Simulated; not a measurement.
The parent structure is CdS in the wurtzite structure (space group P6_3mc, No. 186).

```yaml
crystal:
  lattice:
    - [4.19659, 0.00000, 0.00000]
    - [-2.09830, 3.63436, 0.00000]
    - [0.00000, 0.00000, 6.83017]
  atoms:
    - { symbol: Cd, position: [0.33333, 0.66667, 0.99917] }
    - { symbol: Cd, position: [0.66667, 0.33333, 0.49917] }
    - { symbol: S, position: [0.33333, 0.66667, 0.37563] }
    - { symbol: S, position: [0.66667, 0.33333, 0.87563] }
```

Method: PBE, without spin-orbit coupling, earlier PAW set.

For the base:

| Property | Value |
|---|---|
| Density | 4.61 g/cm³ |
| Shortest interatomic distance | 2.566 Å |

The change: every S is replaced by I, then cell and atoms are relaxed.

Tabulated Pauling electronegativity and covalent radius: S 2.58, 1.05 Å; I 2.66, 1.39 Å.

Question: Predict the new density and shortest interatomic distance.

Answer: The density grows by 0.02 g/cm³ (4.61 g/cm³ → 4.63 g/cm³); the shortest interatomic distance rises by 0.5176 Å to 3.083 Å.

Stability against distortions was not tested. As relaxed here, CdI is a hypothetical phase, not in the database extracts checked. The final runs are not spin-polarised. CdI changed shape or symmetry markedly on relaxing and may have left the parent's structure type.
